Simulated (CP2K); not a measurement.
Checking a run of CP2K on GeO₂ (P3_121, 9 atoms in the cell). The aim is a self-consistent single point with DFT revPBE, GPW, DZVP-MOLOPT-SR-GTH basis, GTH-PBE potentials (GTH_POTENTIALS).

Cell that was meant: a = 5.0448 Å, b = 5.0448 Å, c = 5.7406 Å, α = 90.00°, β = 90.00°, γ = 120.00°.

Part of the input:

```
  &END DFT
  &SUBSYS
    &CELL
      ABC [bohr] 5.04479963 5.04479694 5.74062892
      ALPHA_BETA_GAMMA 90.00000000 90.00000000 120.00000526
      PERIODIC XYZ
    &END CELL
    &COORD
```

Output (repeated stretches shortened):

```
 GLOBAL| Method name                                                        CP2K
   [... lines left out ...]
                        No outer SCF

 Extrapolation method: initial_guess

 Number of electrons:                                                         48
 Number of occupied orbitals:                                                 24
 Number of molecular orbitals:                                                33

 Number of orbital functions:                                                117
 Number of independent orbital functions:                                    117
 SCF WAVEFUNCTION OPTIMIZATION

  Step     Update method      Time    Convergence         Total energy    Change
     1 NoMix/Diag. 0.30E+00      -    11.66208393       -94.5423829373 -9.45E+01
     2 Broy./Diag. 0.30E+00      -     0.87695835       -54.3095300491  4.02E+01
     3 Broy./Diag. 0.30E+00      -     3.32876232       -74.8955114390 -2.06E+01
     4 Broy./Diag. 0.30E+00      -     0.32822277       -83.6173234591 -8.72E+00
     5 Broy./Diag. 0.30E+00      -     0.22552988       -83.0467587557  5.71E-01
     6 Broy./Diag. 0.30E+00      -     0.00833471       -83.1632311938 -1.16E-01
   [... 4 lines left out ...]
    11 Broy./Diag. 0.30E+00      -     0.00011203       -83.1753261616 -9.87E-05
    12 Broy./Diag. 0.30E+00      -     0.00000648       -83.1753694704 -4.33E-05
    13 Broy./Diag. 0.30E+00      -     0.00000624       -83.1753702231 -7.53E-07
    14 Broy./Diag. 0.30E+00      -     0.00000084       -83.1753708892 -6.66E-07
  *** SCF run converged in    14 steps ***

  Overlap energy of the core charge distribution:               0.46399485816423
  Self energy of the core charge distribution:               -274.23233507611576
  Core Hamiltonian energy:                                    135.87297963907918
  Hartree energy:                                              88.53545429414527
  Exchange-correlation energy:                                -33.81546460447784
  Smearing free energy correction:                              0.00000000000000
  Fermi energy:                                                 1.73634664541462

  Total energy:                                               -83.17537088920496
  Total energy (extrapolated to sigma->0):                    -83.17537088920496

   [... lines left out ...]
 STRESS|                        x                   y                   z
 STRESS|      x        8.83629113585E+07   2.44772729364E+01   8.05909304601E+02
 STRESS|      y        2.44772729364E+01   8.83628830408E+07  -5.07491131414E+02
 STRESS|      z        8.05909304601E+02  -5.07491131414E+02   9.53001752304E+07
 STRESS| 1/3 Trace                                             9.06753232099E+07
```

Task: Is this run sound? If not, what is wrong?

Result: The run is not sound. The fault is this: cell typed in Angstrom and read as bohr. Bohr and ångström differ by a factor of 1.89; the cell that the program reads is then far too large or far too small. To fix it, give the lengths in the unit that the key or card expects. The run converged in 14 iterations without an error; against the sound input the free energy goes up by 75.5 eV/atom, the pressure goes from 2.43 to 9068 GPa, the largest force goes from 0.082 to 181.9 eV/Å and the gap on the mesh goes from 3.247 to 9.031 eV.

An input that runs soundly differs in these lines (not the only fix; some lines may just follow from the change or write a value another way):
```diff
-      ABC [bohr] 5.04479963 5.04479694 5.74062892
-      ALPHA_BETA_GAMMA 90.00000000 90.00000000 120.00000526
+      ABC 5.04479900 5.04479781 5.74062800
+      ALPHA_BETA_GAMMA 90.00000000 90.00000000 120.00000128
```

With that input, the run converged in 18 iterations: free energy E − TS -2942.8661 eV; top of the valence band (on the code's own zero) 1.03 eV; gap on the k-point mesh 3.25 eV; pressure 2.43 GPa; largest force (vector length) 0.082 eV/Å (DFT revPBE, GPW, DZVP-MOLOPT-SR-GTH basis, GTH-PBE potentials (GTH_POTENTIALS)).

On the sound input: the starting cell comes from a database of computed structures (which also holds hypothetical and non-ambient phases and stackings), without a prior relaxation at this level. Its lattice was rescaled by a random factor within 2.5 % of one. Values carry the incompleteness of an atom-centred basis. The potentials were made for another functional than the one used.
